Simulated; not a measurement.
## CaSe: tensor shear ε_xy = +0.86 %

Consider CaSe in the rock salt structure (space group Fm-3m, No. 225; a = 5.8685 Å). Axes: x, y, z lie along the cube axes.

Perturbation: a pure shear with ε_xy = ε_yx = 0.0086, atoms relaxed at fixed cell.

All numbers come from PBEsol/PAW, no spin-orbit coupling. Γ-centred 10×10×10 mesh, Fermi–Dirac width 0.05 eV.

| quantity | base | changed | shift |
|---|---|---|---|
| volume per atom | 25.26 Å³ | 25.26 Å³ | 0.00 Å³ |
| shortest interatomic distance | 2.934 Å | 2.934 Å | 0.000 Å |
| energy relative to the base (free energy F) | 0 meV/atom | +0.6 meV/atom | +0.6 meV/atom |
| band gap | 1.88 eV | 1.83 eV | -0.05 eV |
| gap character | – | indirect, Γ → X | – |
| smallest direct gap | 2.85 eV | 2.77 eV | -0.073 eV |
| electron mass | 1.4 mₑ along k, 0.27 mₑ across (at X) | 1.4 mₑ along k, 0.27 mₑ across (at X) | – |
| valence-band top at Γ (three highest levels, from the VBM) | 0.00, 0.00, 0.00 eV | 0.00, -0.05, -0.10 eV | – |
| stress (xx, yy, zz, yz, xz, xy; compression positive) | – | (0.00, 0.00, -0.01, 0.00, 0.00, -0.47) GPa | – |

Cost of the whole job for the changed cell (relaxation, final SCF and bands): around 30 core-seconds (rough).

The cells carry an imposed strain or load. Effective masses come from finite differences of ±0.01 Å⁻¹. Along k means along the line from Γ to the band edge. No phonon test of stability was made. Labels are those of the standard path for the cell's own space group.
